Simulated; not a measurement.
Defect: Al vacancy in Al2Cu (I4/mcm), neutral cell. The step: one Al atom jumps into the vacancy from a nearby Al site; the atom moves 2.56 Å along (0.31, -0.29, 0.00) of the unit cell; the moving atom starts with neighbours 2 Al at 2.98, 2 Al at 3.07, 2 Al at 3.08, Al at 3.17, Al at 3.22, Al at 3.29, Al at 3.30; 4 Cu at 2.58 Å and ends with 2 Al at 2.98, 2 Al at 3.07, 2 Al at 3.08, Al at 3.17, Al at 3.22, Al at 3.29, Al at 3.30; 4 Cu at 2.58 Å. DFT values are from the program (plane-wave PAW, 420 eV unless said) in a cell of 48 host sites, spin-restricted, static, with no finite-size correction. Forms of the defect that were not tried may lie lower. For the PBE band: the saddle point's order was not checked, and it lies on a symmetry element of the cell, where a band can be held.

| Level | Forward barrier (eV) | Cost of the band or of the saddle's single point |
|---|---|---|
| CHGNet universal potential (has no charge state), its own band | 0.38 | - |
| PBE, a 2×3×2 k-point mesh shifted by half a step, band relaxed | 0.38 | around 17 core-minutes (rough) |
| PBE, a 3×5×3 k-point mesh shifted by half a step, same geometries | 0.42 | about 4 core-minutes (a rough figure) |
| r2SCAN at 500 eV, a 2×3×2 k-point mesh shifted by half a step, same geometries | ? | very roughly 2.3 core-minutes |

What belongs in the gaps?


- r2SCAN at 500 eV, a 2×3×2 k-point mesh shifted by half a step, same geometries, Forward barrier (eV): 0.52

The program is an electronic-structure code.
